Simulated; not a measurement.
**RhSi2 (model structure, started from the C54 type, Fddd, No. 70, 6 atoms in the cell): properties by level of theory**

```tsv
level (code)	volume per atom (Å³/atom)	enthalpy of formation (eV/atom)
PBE	13.77	-0.224
PBEsol	13.37	-0.313
PBE-D3(BJ)	13.27	-0.323
```

The program's density-functional and Hartree–Fock values are scalar-relativistic unless marked +SOC, with PAW data made under PBE.

Static lattice: no zero-point or thermal effects.

A model structure was made by putting elements into a prototype or built by hand; it is no filed structure, need not be a known phase, and can be a saddle point held by its symmetry.

The program is a quantum-chemistry and plane-wave code.
